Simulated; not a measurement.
We look at the energy of the free Al(111) sheet (cell A) over Al (fcc, Fm-3m). Reaction: 2 Al (fcc) → cell A. The sign is products less reactants. The value is per atom of the right-hand side.

Cell A: a sheet of composition Al2 laid out as a (111) plane of Al (fcc, Fm-3m), 2 atoms, hexagonal cell of 2.86 Å (7.1 Å²), symmetry P-3m1 within 0.02 Å, 2.4 Å thick under 16 Å of vacuum, in-plane vectors held at the crystal's; planes from bottom to top: Al × 2; all atoms within 0.5 Å of the crystal's sites, in a cell too small to show a reconstruction; a model cell; spin state with PBE: run without spin, k-point mesh 18×18×1.
```
CELL_PARAMETERS angstrom
      2.85711     0.00000     0.00000
      1.42856     2.47433     0.00000
      0.00000     0.00000    18.33282
ATOMIC_POSITIONS crystal
  Al 0.66667 0.66667 0.43457
  Al 0.00000 0.00000 0.56543
```

Reference: Al (fcc, Fm-3m), 1 atom in the cell, the relaxed perfect crystal repeated, atoms not moved again, k-point mesh 18×18×20 on the run's own vectors.

Plane-wave PAW calculations with the program, its PAW set soft_1, cutoff 420 eV, 500 eV for r2SCAN. The structures are at rest with PBE, within the held lattices; other levels are single points on them. Neutral cells; Fermi-Dirac smearing of at most 0.10 eV in the solids, energies taken to zero width. The lattices are those relaxed with PBE or held as stated, so at other levels the solids can be strained, which adds to the spread. A dispersion term (D3(BJ), or D4 for r2SCAN) was computed beside these levels and is taken off wherever the name lacks it. Space groups of crystals are read within 0.01 Å. No zero-point or thermal terms. Cell A has symmetry P-3m1 within 0.02 Å and got no random move, so less symmetric positions, which may lie lower, weren't tried.

Q: Estimate the value that r2SCAN returns for this input.

A: 407 meV/atom, for 2 Al (fcc) → cell A.

Q: How does the value move with the functional?

A: 
```tsv
Level	value (meV/atom)	less r2SCAN
PBE	356	-51
```

The levels shown span 51 meV/atom, from PBE (356) to r2SCAN (407).
